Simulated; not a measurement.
# ZrOs: response to strain

Consider ZrOs in the CsCl type structure (space group Pm-3m, No. 221; a = 3.247 Å; relaxed with 0.1 eV smearing). Axes: x, y, z lie along the cube axes.

Strains are applied to the cell and any free atomic positions relax; under biaxial strain the out-of-plane vector relaxes too.

Calculations: PBEsol (PAW, scalar-relativistic without spin-orbit coupling).

Notes on the quantities. pressure: mean of the normal stresses, compression positive; energy relative to the base: free energy F.

| variant | pressure | volume per atom | energy relative to the base | space group |
|---|---|---|---|---|
| base | 0.0 GPa | 17.11 Å³ | 0 meV/atom | Pm-3m (No. 221) |
| biaxial strain −0.97 %, plane normal [111], relaxed out of plane | 2.4 GPa | 16.94 Å³ | +3.7 meV/atom | R-3m (No. 166) |
| biaxial strain +1.25 %, plane normal [111], relaxed out of plane | -3.0 GPa | 17.36 Å³ | +6.0 meV/atom | R-3m (No. 166) |
| isotropic strain +2.21 % | -12.8 GPa | 18.27 Å³ | +49 meV/atom | Pm-3m (No. 221) |
| tensor shear ε_yz = −2.69 % | 0.5 GPa | 17.10 Å³ | +15 meV/atom | Cmmm (No. 65) |
| tensor shear ε_yz = +0.44 % | 0.0 GPa | 17.11 Å³ | +0.4 meV/atom | Cmmm (No. 65) |

Stability against distortions was not tested. All final runs are without spin polarisation.
